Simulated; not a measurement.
## BN: uniaxial strain ε_xx = +3.00 %

The reference is BN in the wurtzite structure (space group P6_3mc, No. 186; a = 2.5232 Å, c = 4.1751 Å). Axes: x lies along a and z along c of the hexagonal cell.

Now apply this change: uniaxial strain ε_xx = +3.00 %, all other strain components held at zero, atoms relaxed at fixed cell.

Method: Kohn–Sham DFT with the LDA functional, run with PAW and 420 eV plane waves, spin-orbit coupling left out. Γ-centred 15×15×8 mesh, Fermi–Dirac width 0.05 eV.

- Energy relative to the base (free energy F): +15 meV/atom
- Pressure (mean of the normal stresses, compression positive): -10.96 GPa (base 0.00 GPa)
- Band gap: 4.95 eV (base 4.93 eV)
- Gap character: indirect, Γ → mesh point (0.3333, 0.3333, 0), which was K in the unstrained cell
- Smallest direct gap: 7.80 eV (base 8.29 eV)
- Electron mass: 0.30 mₑ along z, 0.51 mₑ across (off the special points) (base 0.30 mₑ along c, 0.50 mₑ across (at K))
- Hole mass: 1.2 mₑ along x, 0.38 mₑ along y, 1.2 mₑ along z (at Γ)
- Valence-band top at Γ (three highest levels, from the VBM): 0.00, -0.20, -0.32 eV (base 0.00, 0.00, -0.29 eV)
- Stress (xx, yy, zz, yz, xz, xy; compression positive): (-26.92, -4.10, -1.87, 0.00, 0.00, 0.00) GPa

Final structure:

```
BN
1.0
    2.59890     0.00000     0.00000
   -1.29945     2.18516     0.00000
    0.00000     0.00000     4.17514
B N
2 2
Direct
  0.33357   0.66714   0.00014
  0.66643   0.33286   0.50014
  0.33205   0.66411   0.37486
  0.66795   0.33589   0.87486
```

Effective masses come from finite differences of ±0.01 Å⁻¹. No phonon test of stability was made. Labels are those of the standard path for the cell's own space group.
